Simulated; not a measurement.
## Band gap of antifluorite Be2C at several levels of theory

No measured value is used here.

| level (code) | value (eV) | cell (Å³/atom) |
|---|---|---|
| LDA | 1.18 (indirect) | 6.81 |
| PBE | 1.17 (indirect) | 6.81 |
| PBEsol | 1.07 (indirect) | 6.81 |
| RPBE | 1.16 (indirect) | 6.81 |
| PBE-D4 | 1.18 | 6.63 |
| rVV10 | 1.39 | 6.77 |
| CAM-B3LYP | 4.97 (indirect) | 6.81 |
| PBE0 | 2.58 (indirect) | 6.81 |
| Hartree–Fock | 7.83 (indirect) | 6.81 |
| G0W0@HSE06 | 2.41 (indirect) | 6.81 |
| G0W0@PBEsol | 2.10 (indirect) | 6.81 |

Computed values are for a static lattice.  PBE-D4, rVV10: the gap is read on the k mesh or supercell of the run alone and can be too large. G0W0@HSE06: GW on a hybrid start was not checked against another program. Values are at the measured cell; PBE-D4 at the level's own equilibrium cell; rVV10 at the level's own relaxed cell. Cutoffs and k meshes differ between the levels. The program's density-functional and Hartree–Fock values are scalar-relativistic unless marked +SOC, with PAW data made under PBE.

The program is a first-principles code.
